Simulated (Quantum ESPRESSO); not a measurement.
Worked example: self-consistent single point of ZnNi3Sb2 (P-3m1, 6 atoms in the cell) in Quantum ESPRESSO.

Computed with PBEsol, PSlibrary PAW (PBE) pseudopotentials (plane waves; Quantum ESPRESSO 7.5).

The change in words: lattice scaled by 1.015; ecutwfc: 50 Ry → 30 Ry; ecutrho: 300 Ry → 180 Ry. Reference geometry:
```xyz
6
Lattice="4.1513 0.0000 0.0000 -2.0757 3.5952 0.0000 0.0000 0.0000 6.3593" Properties=species:S:1:pos:R:3 pbc="T T T"
Zn     0.0000     0.0000     0.0000
Ni     0.0000     0.0000     3.1796
Ni     0.0000     2.3968     5.6705
Ni     2.0757     1.1984     0.6887
Sb     0.0000     2.3968     1.9211
Sb     2.0757     1.1984     4.4381
```

Reference input (self-consistent single point, DFT, PBEsol, plane waves, PSlibrary PAW (PBE) pseudopotentials): ecutwfc = 50 Ry; ecutrho = 300 Ry; occupations = smearing; smearing = gaussian; degauss = 0.0073499 Ry; input_dft = pbesol; K_POINTS = automatic 8 8 4 0 0 0; conv_thr = 1e-10 Ry; mixing_beta = 0.5. This run's input differs from it in these lines:

```diff
@@ -12,4 +12,4 @@
     ntyp = 3,
-    ecutwfc = 50,
-    ecutrho = 300,
+    ecutwfc = 30,
+    ecutrho = 180,
     occupations = 'smearing',
@@ -28,12 +28,12 @@
 CELL_PARAMETERS {angstrom}
-   4.1513491767     0.0000000000     0.0000000000
-  -2.0756745883     3.5951738470     0.0000000000
-   0.0000000000     0.0000000000     6.3592530000
+   4.2136195220     0.0000000000     0.0000000000
+  -2.1068097610     3.6491015479     0.0000000000
+   0.0000000000     0.0000000000     6.4546420000
 ATOMIC_POSITIONS {alat}
 Zn    0.0000000000    0.0000000000    0.0000000000
-Ni    0.0000000000    0.0000000000    0.7659260555
-Ni    0.0000000000    0.5773502692    1.3659525274
-Ni    0.5000000000    0.2886751346    0.1658995836
-Sb    0.0000000000    0.5773502692    0.4627725228
-Sb    0.5000000000    0.2886751346    1.0690795883
+Ni    0.0000000000    0.0000000000    0.7659260603
+Ni    0.0000000000    0.5773502692    1.3659525359
+Ni    0.5000000000    0.2886751346    0.1658995847
+Sb    0.0000000000    0.5773502692    0.4627725256
+Sb    0.5000000000    0.2886751346    1.0690795949
 K_POINTS {automatic}
```

Output, abridged:

```
     Self-consistent Calculation

     iteration #  1     ecut=    30.00 Ry     beta= 0.50

     total energy              =   -1473.04462772 Ry
     estimated scf accuracy    <       2.29382821 Ry

     iteration #  2     ecut=    30.00 Ry     beta= 0.50

     total energy              =   -1471.19125667 Ry
     estimated scf accuracy    <      34.39988557 Ry

     iteration #  3     ecut=    30.00 Ry     beta= 0.50

     total energy              =   -1473.22501651 Ry
     estimated scf accuracy    <      31.23825476 Ry

   [... 11 blocks of this kind left out ...]

     iteration # 15     ecut=    30.00 Ry     beta= 0.50

     total energy              =   -1474.41188891 Ry
     estimated scf accuracy    <          6.6E-10 Ry

     iteration # 16     ecut=    30.00 Ry     beta= 0.50
     End of self-consistent calculation

     the Fermi energy is    10.4097 ev

!    total energy              =   -1474.41188891 Ry
     estimated scf accuracy    <          1.6E-11 Ry
     smearing contrib. (-TS)   =      -0.00155948 Ry
     internal energy E=F+TS    =   -1474.41032944 Ry

     convergence has been achieved in  16 iterations

     Forces acting on atoms (cartesian axes, Ry/au):

     atom    1 type  1   force =     0.00000000    0.00000000    0.00000000
     atom    2 type  2   force =     0.00000000    0.00000000    0.00000000
     atom    3 type  2   force =     0.00000000    0.00000000    0.01201921
     atom    4 type  2   force =     0.00000000   -0.00000000   -0.01201921
     atom    5 type  3   force =     0.00000000   -0.00000000   -0.00845597
     atom    6 type  3   force =     0.00000000    0.00000000    0.00845597

     Total force =     0.020783     Total SCF correction =     0.000005

          total   stress  (Ry/bohr**3)                   (kbar)     P=     -266.08
  -0.00183445   0.00000000   0.00000000         -269.86        0.00        0.00
   0.00000000  -0.00183445   0.00000000            0.00     -269.86        0.00
   0.00000000   0.00000000  -0.00175750            0.00        0.00     -258.54

   JOB DONE.
```

The run converged in 16 iterations. Against the reference run the free energy rises by 268 meV/atom, the pressure goes from -5.97 to -26.61 GPa and the largest force goes from 0.167 to 0.309 eV/Å. These shifts mix the stretch with the lower cutoff: 30 Ry is too low for these pseudopotentials, and much of the rise in energy and of the drop in pressure is basis-set error, not the response of the crystal to stretching.

The starting cell comes from a database of computed structures (which also holds hypothetical and non-ambient phases and stackings), without a prior relaxation at this level. Its lattice was rescaled by a random factor within 2.5 % of one. For this run, on top of that: lattice scaled by 1.015. Spin polarisation is off.

Cost on one core of a shared machine: roughly 2 min.
